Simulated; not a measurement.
A geometry from early in the relaxation of the (111) surface of rock-salt VN (a high-symmetry phase, unstable at 0 K and held by its symmetry) in its 1x1 cell (cut with top plane N, bottom plane N), outermost plane spacing 1.19 Å in the ideal cut (one of several cuts of this face), with 1 N a cell over the bulk's ratio.

```yaml
crystal:
  lattice:
    - [2.91107, 0.00000, 0.00000]
    - [-1.45553, 2.52106, 0.00000]
    - [0.00000, 0.00000, 26.00000]
  atoms:
    - { symbol: N, position: [0.66666, 0.33333, 0.32327] }
    - { symbol: V, position: [0.33333, 0.66667, 0.36172] }
    - { symbol: N, position: [0.00000, 0.00000, 0.40828] }
    - { symbol: V, position: [0.66666, 0.33333, 0.45390] }
    - { symbol: N, position: [0.33333, 0.66667, 0.50000] }
    - { symbol: V, position: [0.00000, 0.00000, 0.54610] }
    - { symbol: N, position: [0.66666, 0.33333, 0.59172] }
    - { symbol: V, position: [0.33333, 0.66667, 0.63828] }
    - { symbol: N, position: [0.00000, 0.00000, 0.67673] }
```

Model: 9-atom slab, N5V4, 9.5 Å thick at the start (thin: gaps and levels are the slab's own), 15x15x1 mesh, Fermi-Dirac 0.1 eV, dipole correction, one frame; start symmetry kept, larger cells not searched; no spin, no spin-orbit, no U.

Problem. Which of the free atoms feel forces over three tenths of the largest with PBE, and what are they?

Solution. 

```tsv
atom	Fx (eV/Å)	Fy	Fz
V2	0.00	0.00	-2.88
V8	0.00	0.00	2.88
N1	0.00	0.00	1.89
N9	0.00	0.00	-1.89
N3	0.00	0.00	0.89
N7	0.00	0.00	-0.89
```
